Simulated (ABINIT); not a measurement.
ABINIT 10.0.3, DFT, PBE, plane waves, PseudoDojo 0.5 standard norm-conserving PBE (local tails restored to the Coulomb form): TaS2 (from the phase in space group 160, mp-10014), 3 atoms. Basis and mesh were picked for this test and aren't claimed converged.

| Property | Value |
|---|---|
| cell | 6.62, 6.62, 6.62 Å; 29.2, 29.2, 29.2° |
| task | scf |
| ecut | 29 Ha |
| nband | 16 |
| k mesh (ngkpt) | 6×6×6 |
| shiftk | 0×0×0 |
| nstep | 100 |
| tolvrs | 1e-09 |
| occopt | 7 |
| tsmear | 0.002 Ha |
| prtwf | 0 |
| prtden | 0 |
| paral_kgb | 1 |
| ranks over k-points and spins (np_spkpt) | 2 |
| ranks over bands (npband) | 1 |
| ranks over FFT planes (npfft) | 1 |
| bands a rank in one block (bandpp) | 16 |
| wfoptalg | 114 |
| nline | 4 (default) |
| kptopt | 1 (default) |
| k-points after symmetry | 32 |
| bands | 16 |
| symmetry operations | 6 |

Settings of this run: diemac = 12, iprcel = 0, iscf = 2, dielng = 1.07748; 2 ranks.

```
iteration  deltaE (Ha)     residm      vres2
---------  -----------  ---------  ---------
1           -8.719E+01  2.467E-03  5.200E+02
2            3.147E-02  7.591E-06  2.116E+03
3            4.241E-02  4.873E-05  4.107E+03
4            1.861E-01  3.828E-05  1.103E+04
5            1.363E-01  2.138E-04  1.829E+04
6            6.798E-01  8.381E-05  4.197E+04
7            1.151E-01  4.305E-04  5.561E+04
8            1.309E+00  4.110E-03  9.457E+04
9           -3.581E-01  1.556E-03  1.035E+05
10           1.203E+00  4.360E-03  1.259E+05
11          -7.511E-01  2.480E-03  1.279E+05
12           1.033E+00  3.942E-03  1.362E+05
13          -8.763E-01  2.020E-03  1.368E+05
14           9.449E-01  6.887E-03  1.390E+05
…                    …          …          …
51          -9.352E-01  3.201E-03  1.419E+05
52           9.454E-01  9.719E-03  1.425E+05
53          -9.341E-01  3.278E-03  1.427E+05
54           9.143E-01  1.062E-02  1.417E+05
55          -9.325E-01  3.326E-03  1.415E+05
56           9.546E-01  5.104E-03  1.426E+05
57          -9.342E-01  3.467E-03  1.428E+05
58           9.293E-01  5.172E-03  1.424E+05
…                    …          …          …
93          -9.321E-01  3.072E-03  1.425E+05
94           9.230E-01  6.586E-03  1.419E+05
95          -9.340E-01  3.128E-03  1.418E+05
96           9.577E-01  5.125E-03  1.428E+05
97          -9.369E-01  3.207E-03  1.430E+05
98           9.148E-01  6.913E-03  1.420E+05
99          -9.352E-01  3.128E-03  1.418E+05
100          9.429E-01  8.865E-03  1.423E+05
```

It was not converged within nstep = 100 iterations.

What should be changed so that self-consistency is reached?

One answer among several that fit: iscf = 4 (16 SCF iterations) or iscf = 3 (17 SCF iterations), all else kept. The fewest of all runs of this system came from iscf = 7 (default), again with all else kept (11). Counts are of single runs.
